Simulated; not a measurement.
Take CdGa$_{2}$Se$_{4}$ (space group I-4, No. 82; a = 5.726 Å, c = 10.781 Å) as the base. Axes: x, y, z lie along a, b, c of the conventional cell.

Computed with plane-wave PAW DFT at the PBEsol level (unnamed code 420 eV), without spin-orbit coupling.

For the base:

| Item | Result |
|---|---|
| Electron mass | 0.18 mₑ along c, 0.11 mₑ across (at Γ) |
| Band gap | 1.37 eV |
| Pressure | 0.00 GPa |

One thing is altered: tensor shear ε_xz = +0.40 % (engineering shear γ = 0.0080); the atoms relax in the strained cell.

Q: Estimate the effect on the energy relative to the base, electron mass, band gap and pressure.

A: The energy hardly moves; the electron mass becomes 0.18 mₑ along z, 0.11 mₑ across (at Γ) (base: 0.18 mₑ along c, 0.11 mₑ across (at Γ)); the band gap stays essentially unchanged (1.37 eV against 1.36 eV); the pressure (mean of the normal stresses, compression positive) remains 0.00 GPa.

Effective masses come from finite differences of ±0.01 Å⁻¹. No phonon test of stability was made.
